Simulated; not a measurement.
```xyz
9
Lattice="3.8239 0.0000 0.0000 -1.9119 3.3116 0.0000 0.0000 0.0000 33.7400" Properties=species:S:1:pos:R:3 pbc="T T T"
Se     1.9119     1.1039     9.2344
Sn     0.0000     0.0000    10.8353
Se     0.0000     2.2077    12.4375
Se     1.9119     1.1039    15.2701
Sn     0.0000     2.2077    16.8752
Se     0.0000     0.0000    18.4742
Se     1.9119     1.1039    21.2986
Sn     0.0000     0.0000    22.9034
Se     0.0000     2.2077    24.5012
```

Levels used, each named beside its values: PBE+D3(BJ) (plane waves to 420 eV, PAW); PBE+D3(BJ) with spin-orbit coupling (plane waves to 420 eV, PAW). Geometries and values that name no level are of the first. Values not marked SOC have no spin–orbit coupling. Its k-point mesh 9×9×1, Fermi–Dirac width 0.01 eV. A dipole correction is on.

Problem. Name the layers and their stacking, and give its gap.

Solution. 3 layers of SnSe2, started at antiparallel, shifted by (1/3,2/3) (SnSe2 octahedral (1T); facing atoms over hollows or bridges).
The step of the vacuum level across the stack (top less bottom) is -0.06 eV. The PBE gap over the mesh and listed points off it is 0.50 eV, indirect (lowest direct gap 0.76 eV), the valence and conduction edges under the vacuum level of the lower face comes out as 5.91 and 5.41 eV and the PBE+SOC gap at the same geometry is 0.48 eV.
